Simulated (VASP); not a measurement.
# BaZrO3: energy against strain

BaZrO3 (cubic perovskite, Pm-3m, 15.208 Å³/atom and stress up to 0.21 GPa in the relaxed cell, cube axes along x, y and z) under a strain ε along a cube axis (axis z), the other axes held. PBE in VASP (plane waves, PAW), 600 eV, 8×8×8 Γ-centred mesh, Gaussian smearing 0.05 eV; ions are relaxed, or left where forces stay under 0.02 eV/Å, within the symmetry of each cell.

Here s stands for strain and y for E less E0.

| strain (%) | E less E0 (meV/atom) |
|---|---|
| -3.00 | ? |
| -1.50 | 3.39 |
| -1.00 | 1.51 |
| -0.50 | 0.39 |
| 0.00 | 0.00 |
| 0.50 | 0.31 |
| 1.00 | 1.26 |
| 1.50 | 2.82 |

### Question
Using a parabola, estimate the missing y at s = -3.00 from the other rows, showing the fit.

### Answer
Least squares gives y = 0.004 - 0.1636·s + 1.3786·s². Residuals (row less fit): 0.039, -0.036, -0.040, -0.004, 0.043, 0.041, -0.040; standard error 0.049 (degrees of freedom: 4). Twice the quadratic coefficient over the volume, 2 × 1.3786 meV × 10⁴ × 0.1602 / 15.208 Å³, is the elastic constant C11 = 290 ± 5 GPa (± standard error of the fit, which holds the terms cut off). At the withheld row, y = 0.004 - 0.1636 × (-3.0) + 1.3786 × (-3.0)² = 12.902 meV/atom. The calculation gives 14.02 meV/atom, 1.118 meV/atom above the prediction (8.0 % of the range of y in the table). The row lies outside the fitted rows, so this is an extrapolation. From the scatter of the fitted rows alone, a prediction at this place has a standard error of 0.188 meV/atom, so the miss is 5.9 times that.

A polynomial of degree 3 through the 12 other runs of the series gives 13.99 there, so most of the miss is curvature that the fit leaves out. The primitive cell can neither tilt nor turn polar against its symmetry, as such crystals can under strain. Rows are the converged runs of the series near zero and its far end, less any whose ions stayed unrelaxed beside relaxed ones; series whose fitted rows scatter by over a few per cent of the range, as at a crossing or softening among them, aren't shown in this form. Most that stay on the fit to the last digits aren't either.
